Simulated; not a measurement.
Terminations of the (111) surface of silicon, measured from the surface 'H on every dangling bond'. Atoms come from or go to: B: alpha boron, C: graphite, Cl: ½ Cl2(g), Ge: germanium, H: ½ H2(g), N: ½ N2(g), O: ½ O2(g), Si: silicon. ΔE is the energy of forming the row's surface from that one (negative: more stable at these reservoirs); the vacuum level's shift is aligned on the shared bottom. No zero-point or thermal terms. These are constructed structures in small cells; real faces may alloy, dewet or reconstruct in larger ones, and not all known structures of the face are among them. Slabs of about 12 Å, Fermi-Dirac smearing of 0.025 eV. Bottom of the slabs: built like the top, H on every dangling bond, free. Relaxed from the named starts with such symmetry as they have, on meshes of like density; energies extrapolated to zero smearing; spin only where a row says so; no spin-orbit coupling, no U. Brackets mark spin-polarised runs, whose order is one that fits the cell. A dash marks a value that is undefined for that row (no clear gap, or no work function of a gapped slab) or was not read reliably on its mesh.

Level of theory: PBE (plane waves to 420 eV, PAW).

```csv
surface,atoms added per 1x1,ΔE per 1x1 (eV),slab gap (eV),shift of the vacuum level (eV),work function (eV)
"C on one of 1 surface atoms, H on every dangling bond","+1 C, -1 Si",1.96,–,-0.79,–
"Ge on all atoms bonded under the surface atoms, H on every dangling bond","+1 Ge, -1 Si",___,0.90,-0.02,–
"B on one of 1 atoms under the surface, Cl on every dangling bond [spin start, no net moment]","+1 B, +1 Cl, -1 H, -1 Si",0.16,–,1.61,6.54
"C on one of 1 surface atoms, Cl on every dangling bond","+1 C, +1 Cl, -1 H, -1 Si",2.08,–,0.97,–
NH2 on every dangling bond,"+1 H, +1 N",___,0.83,-0.90,–
"C on one of 1 surface atoms, no caps [spin, 1.0 μB a cell]","+1 C, -1 H, -1 Si",3.79,–,0.23,5.03
"B on one of 1 surface atoms, no caps","+1 B, -1 H, -1 Si",1.98,0.62,-0.19,–
"Ge on the surface atoms and those under them, no caps [spin, 0.8 μB a cell]","+2 Ge, -1 H, -2 Si",1.08,–,0.37,4.81
"Ge on all atoms bonded under the surface atoms, no caps [spin, 1.0 μB a cell]","+1 Ge, -1 H, -1 Si",___,0.23,0.25,–
OH on every dangling bond,+1 O,___,0.84,-0.27,–
Cl on every dangling bond,"+1 Cl, -1 H",-1.51,0.92,1.09,–
H on every dangling bond,none,0.00,1.00,0.00,–
```

**Question.** Complete the blanks.

**Answer.** 
- Ge on all atoms bonded under the surface atoms, H on every dangling bond, ΔE per 1x1 (eV): 0.08
- NH2 on every dangling bond, ΔE per 1x1 (eV): -1.04
- Ge on all atoms bonded under the surface atoms, no caps [spin, 1.0 μB a cell], ΔE per 1x1 (eV): 1.24
- OH on every dangling bond, ΔE per 1x1 (eV): -3.00
